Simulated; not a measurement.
Start from V3Ge in the A15 (Cr3Si type) structure (space group Pm-3n, No. 223).

```
V3Ge
1.0
    4.70453     0.00000     0.00000
    0.00000     4.70453     0.00000
    0.00000     0.00000     4.70453
V Ge
6 2
Direct
  0.50000   0.25000   0.00000
  0.50000   0.75000   0.00000
  0.25000   0.00000   0.50000
  0.75000   0.00000   0.50000
  0.00000   0.50000   0.25000
  0.00000   0.50000   0.75000
  0.50000   0.50000   0.50000
  0.00000   0.00000   0.00000
```

The values are results of plane-wave PAW DFT at the PBEsol level (unnamed code 420 eV), no spin-orbit coupling, not measurements.

Before the change:

- Lattice parameter a = 4.705 Å
- Band gap = zero

Modification: every Ge is replaced by Be, then cell and atoms are relaxed.

Tabulated Pauling electronegativity and covalent radius: Ge 2.01, 1.20 Å; Be 1.57, 0.96 Å.

### Question
What happens to the lattice parameter a and band gap?

### Answer
The lattice parameter a drops by 0.1453 Å (4.705 Å → 4.559 Å); the band gap stays zero.

No phonon test of stability was made. As relaxed here, BeV3 is a hypothetical phase, not in the database extracts checked. Seeded moments were not kept for Ge → Be and the base. All final runs are without spin polarisation.
